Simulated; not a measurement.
# A computed series for KBr: pressure series

Consider KBr in the rock salt structure (space group Fm-3m, No. 225; a = 6.705 Å).

Cell and atoms are relaxed at each pressure.

Computed with DFT with PBE, PAW potentials and a 420 eV plane-wave cutoff, scalar-relativistic without spin-orbit coupling.

| change | electron mass | band gap | density |
|---|---|---|---|
| base | 0.39 mₑ (at Γ) | 4.31 eV | 2.62 g/cm³ |
| pressure −2 GPa | 0.45 mₑ (at Γ) | 3.65 eV | 1.94 g/cm³ |
| pressure −1 GPa | … | 4.09 eV | 2.39 g/cm³ |
| pressure 0.3 GPa | 0.38 mₑ (at Γ) | 4.37 eV | 2.68 g/cm³ |
| pressure 0.7 GPa | 0.38 mₑ (at Γ) | 4.43 eV | 2.75 g/cm³ |
| pressure 1.5 GPa | 0.37 mₑ (at Γ) | 4.55 eV | 2.87 g/cm³ |
| pressure 3 GPa | 0.36 mₑ (at Γ) | 4.74 eV | 3.06 g/cm³ |
| pressure 5 GPa | 0.35 mₑ (at Γ) | … | 3.26 g/cm³ |
| pressure 7.5 GPa | 0.33 mₑ (at Γ) | 5.17 eV | 3.48 g/cm³ |
| pressure 10 GPa | 1.2 mₑ along k, 0.40 mₑ across (at X) | … | … |

Task: Some entries are withheld; estimate them.

Result: 
- pressure −1 GPa, electron mass: 0.41 mₑ (at Γ)
- pressure 5 GPa, band gap: 4.95 eV
- pressure 10 GPa, band gap: 5.33 eV
- pressure 10 GPa, density: 3.66 g/cm³

Load acts through the strain it causes; cell and atoms are relaxed under it. Masses are band curvatures over ±0.01 Å⁻¹ around the edge. Along k means along the line from Γ to the band edge. No phonon test of stability was made. No other phases were tried under pressure.
